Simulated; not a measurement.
# Pressure series in ZnS

The reference is ZnS in the wurtzite structure (space group P6_3mc, No. 186; a = 3.782 Å, c = 6.208 Å).

Cell and atoms are relaxed at each pressure.

Method: PBEsol, no SOC.

```csv
P (GPa),V (Å³/atom)
-1.99,19.749
-0.99,19.476
1.80,18.810
4.20,18.322
8.99,17.513
17.98,16.369
30.00,15.267
45.00,14.255
60.00,13.463
```

Task: Fit a third-order Birch–Murnaghan equation of state.

Result: Least squares on P(V) = (3B₀/2)[(V₀/V)^(7/3) − (V₀/V)^(5/3)]·[1 + (3/4)(B₀′ − 4)((V₀/V)^(2/3) − 1)] gives V₀ = 19.22 Å³/atom, B₀ = 81 GPa and B₀′ = 4.1.

Between the base and pressure 9 GPa the gap moves from 2.15 eV to 2.56 eV, a mean slope of 45 meV/GPa.

Load acts through the strain it causes; cell and atoms are relaxed under it. No phonon test of stability was made. Tetrahedral semiconductors of this kind turn to denser phases somewhere between about 1 and 50 GPa; those were not computed, so compressed cells here can lie past the real transition.
